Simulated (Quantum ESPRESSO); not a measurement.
## Relaxation of cell and atoms of InOF2 (C2, 4 atoms in the cell) at several settings

```
CELL_PARAMETERS angstrom
      3.15960    -2.60722     0.00000
      3.15960     2.60722     0.00000
     -0.55453     0.00000     3.92885
ATOMIC_POSITIONS crystal
  In 0.99417 0.00583 0.00000
  O  0.14724 0.85276 0.50000
  F  0.49040 0.12282 0.12423
  F  0.87718 0.50960 0.87577
```

Base: Quantum ESPRESSO 7.5 with PBEsol, GBRV 1.5 ultrasoft (PBESOL) pseudopotentials. Its settings: ecutwfc = 40 Ry; ecutrho = 200 Ry; occupations = smearing; smearing = gaussian; degauss = 0.00147 Ry; potentials = {In: in_pbesol_v1.4.uspp.F.UPF, O: o_pbesol_v1.2.uspp.F.UPF, F: f_pbesol_v1.4.uspp.F.UPF}; K_POINTS = automatic 6 6 6 0 0 0; conv_thr = 1e-10 Ry; mixing_beta = 0.3. Starting volume 16.18 Å³ per atom.

Each line gives the change from the base single point and the result:

- calculation: scf → vc-relax; tprnfor: true → default; tstress: true → default; vdw_corr: default → grimme-d3; dftd3_version: default → 4; dftd3_threebody: default → false [DFT, PBEsol-D3(BJ), plane waves, GBRV 1.5 ultrasoft (PBESOL) pseudopotentials]: pressure -0.32 GPa; largest force (vector length) 0.013 eV/Å; final cell a = 3.9051 Å, b = 3.9051 Å, c = 3.7991 Å, α = 100.54°, β = 100.54°, γ = 75.09°; final volume per atom 13.62 Å³; relaxation steps 25.
- calculation: scf → vc-relax; tprnfor: true → default; tstress: true → default; press: default → 20 kbar: pressure 1.61 GPa; largest force (vector length) 0.005 eV/Å; final cell a = b = 3.881 Å, c = 3.793 Å, α = β = 101.32°, γ = 73.93°; final volume per atom 13.31 Å³; relaxation steps 27.

All runs are without spin polarisation, though the cell has an odd number of electrons (33), so a magnetic state, not tried here, may lie lower. Each relaxation keeps the plane-wave set of the starting cell; the pressures are from a last single point with a fresh set for the final cell, and so miss the targets of 0 and 2 GPa.

The starting cell comes from a database of computed structures (which also holds hypothetical and non-ambient phases and stackings), without a prior relaxation at this level.
